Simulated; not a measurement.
Start from CsPbBr3 in the cubic perovskite structure (space group Pm-3m, No. 221; a = 5.872 Å). Axes: x, y, z lie along the cube axes.

The change: tensor shear ε_yz = −1.25 % (engineering shear γ = -0.0250), atoms relaxed at fixed cell.

Levels (PAW): PBEsol (420 eV, no SOC); r2SCAN (500 eV, no SOC).

The geometry is relaxed with PBEsol.

| Property | Result |
|---|---|
| PBEsol band gap | 1.39 eV |
| PBEsol pressure | 0.0 kbar |
| PBEsol width of the top valence band | 2.07 eV |

With r2SCAN at the same geometry, the band gap grows by 0.46 eV (1.39 eV → 1.85 eV); the pressure goes from zero to 7.6 kbar; the width of the top valence band rises by 0.18 eV, from 2.07 eV to 2.25 eV.

Single points use the geometry relaxed with PBEsol. Their cutoffs differ, which shifts pressures a little. With Pb present, leaving out spin-orbit coupling can change the band edges. The cells carry an imposed strain or load. Stability against distortions was not tested. Many cubic perovskites are stable only at high temperature; tilts and polar distortions were not tested. This is not the structure that CsPbBr3 has at room temperature and ambient pressure.
